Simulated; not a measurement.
Starting structure for a constructed model of the (110) surface of bcc Ta, a pseudomorphic layer of Ge in the host's stacking (bottom of the slab: a bare face, its two planes held).

```
CELL_PARAMETERS angstrom
      2.87436     0.00000     0.00000
     -0.95812     2.70998     0.00000
      0.00000     0.00000    30.50000
ATOMIC_POSITIONS crystal
  Ta 0.50000 0.50000 0.26627
  Ta 0.00000 0.00000 0.34321
  Ta 0.50000 0.50000 0.42016
  Ta 0.00000 0.00000 0.49711
  Ta 0.50000 0.50000 0.57406
  Ta 0.00000 0.00000 0.65101
  Ge 0.50000 0.50000 0.73373
```

These are PBE (plane waves to 420 eV, PAW) values and carry that method's errors.

Model: 7-atom slab, 14.3 Å thick at the start, 14x14x1 mesh, Fermi-Dirac 0.1 eV, dipole correction, 2 atoms held, the rest relaxed; symmetry of the start imposed; no spin, no spin-orbit, no U. Held atoms (counted from 1): 1, 2.

Task: Which atoms move most when this structure relaxes, how far, and what energy is gained?

Result: the energy falls by 0.14 eV. It is one candidate, not shown to be the stable structure of the face. Moves over a fifth of the largest (Å, atoms counted from 1):

```tsv
atom	Δx	Δy	Δz
Ge7	0.00	0.00	-0.32
```

Path of the relaxation:

```json
[
 {"step": "1", "E − E_final (eV)": "0.137", "largest force component (eV/Å)": "0.867"},
 {"step": "2", "E − E_final (eV)": "0.021", "largest force component (eV/Å)": "0.458"},
 {"step": "3", "E − E_final (eV)": "0.009", "largest force component (eV/Å)": "0.263"},
 {"step": "4", "E − E_final (eV)": "0.000", "largest force component (eV/Å)": "0.013"},
 {"step": "5", "E − E_final (eV)": "0.000", "largest force component (eV/Å)": "0.012"}
]
```
